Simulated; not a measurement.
# ZrC: response to strain

Base system: ZrC in the rock salt structure (space group Fm-3m, No. 225; a = 4.669 Å; relaxed with 0.1 eV smearing). Axes: x, y, z lie along the cube axes.

Strains are applied to the cell and any free atomic positions relax; under biaxial strain the out-of-plane vector relaxes too.

The values are results of an electronic-structure code, PBEsol, PAW, cutoff 420 eV, no spin-orbit coupling, not measurements.

Candidates:
(a) biaxial strain +1.67 %, plane normal [111], relaxed out of plane
(b) biaxial strain −2.08 %, plane normal [111], relaxed out of plane
(c) biaxial strain +0.83 %, plane normal [111], relaxed out of plane
(d) biaxial strain +0.42 %, plane normal [111], relaxed out of plane
(e) biaxial strain +1.25 %, plane normal [111], relaxed out of plane

Notes on the quantities. energy relative to the base: free energy F.

Order them by energy relative to the base, highest first.

(b) biaxial strain −2.08 %, plane normal [111], relaxed out of plane (+18 meV/atom), (a) biaxial strain +1.67 %, plane normal [111], relaxed out of plane (+11 meV/atom), (e) biaxial strain +1.25 %, plane normal [111], relaxed out of plane (+6.0 meV/atom), (c) biaxial strain +0.83 %, plane normal [111], relaxed out of plane (+2.7 meV/atom), (d) biaxial strain +0.42 %, plane normal [111], relaxed out of plane (+0.7 meV/atom)

Stability against distortions was not tested. The final runs are not spin-polarised.
